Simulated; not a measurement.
MgSe (Fm-3m), r2SCAN with spin-orbit coupling, rigid bands run with an electronic-structure code. Band gap 2.34 eV, N_c = 1.35e19 cm⁻³ and N_v = 5.25e19 cm⁻³ at 300 K, conductivity masses of 0.308 mₑ (electrons) and 0.972 mₑ (holes). Take k_BT = 0.02585 eV.

Problem. Find the intrinsic carrier density and the intrinsic Fermi level.

Solution. n_i = √(N_c N_v) exp(−E_g/2k_BT) = 2.66e19 × exp(−45.26) = 5.9e-1 cm⁻³. The level lies (k_BT/2) ln(N_v/N_c) = 18 meV from mid-gap (positive towards the conduction band). Each 0.1 eV added to the gap lowers n_i by a factor of 6.9.

Problem. A film of it is 2 nm thick. Estimate the confinement energies in an infinite well.

Solution. ħ²π²/(2m t²) = 0.376 eV·nm²/(m/mₑ × t²) gives 305 meV for electrons and 96.7 meV for holes, so the gap would widen to about 2.74 eV. Finite barriers and nonparabolic bands lower this, and with several valleys or bands the heaviest mass along the normal sets the lowest level, not this average.

Problem. What built-in voltage has an abrupt junction with N_A = 1e17 and N_D = 1e17 cm⁻³, all dopants ionised?

Solution. V_bi = E_g/e − (k_BT/e) ln(N_c N_v/(N_A N_D)) = 2.34 − 0.02585 × 11.17 = 2.05 V, for the computed gap.

Rigid bands with the computed gap; masses take one relaxation time for all states.
